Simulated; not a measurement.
**Step by step: surface energy of the Pt(111) slab, the mean of its two faces**

Subject: the surface energy of the Pt(111) slab, the mean of its two faces. Reaction: 6 Pt (fcc) → cell A.

A: a slab of Pt (fcc, Fm-3m) cut along (111), 6 atoms, hexagonal cell of 2.81 Å (6.8 Å²), symmetry P-3m1, 11.5 Å thick under 16 Å of vacuum, in-plane vectors held at the crystal's; planes from bottom to top: Pt × 6; all atoms within 0.5 Å of the crystal's sites, so no reconstruction; spin state with PBE: run without spin.

Method: PAW, neutral cells at 0 K with nuclei at rest, on structures from PBE. The program runs with its default PAW set. Other levels take these structures. The lattices are those relaxed with PBE, so at other levels the solids can be strained, which adds to the spread. Spin-orbit coupling is left out.

Total energies of the cells in eV, at zero smearing width. They compare only within one column; the weights balance every element.

| cell | atoms | weight | r2SCAN+D4 | RPBE |
|---|---|---|---|---|
| A: Pt(111) slab | 6 | +1 | -75220.43487 | -75219.64853 |
| Pt (fcc) | 1 | −6 | -12537.03047 | -12536.78721 |

r2SCAN+D4: (-75220.43487) − 6 × (-12537.03047) = 1.7479 eV; dividing by 2 × 6.832 Å² and converting at 16.022 J/m² per eV/Å² gives 2.05 J/m².

RPBE: (-75219.64853) − 6 × (-12536.78721) = 1.0748 eV; dividing by 2 × 6.832 Å² and converting at 16.022 J/m² per eV/Å² gives 1.26 J/m².
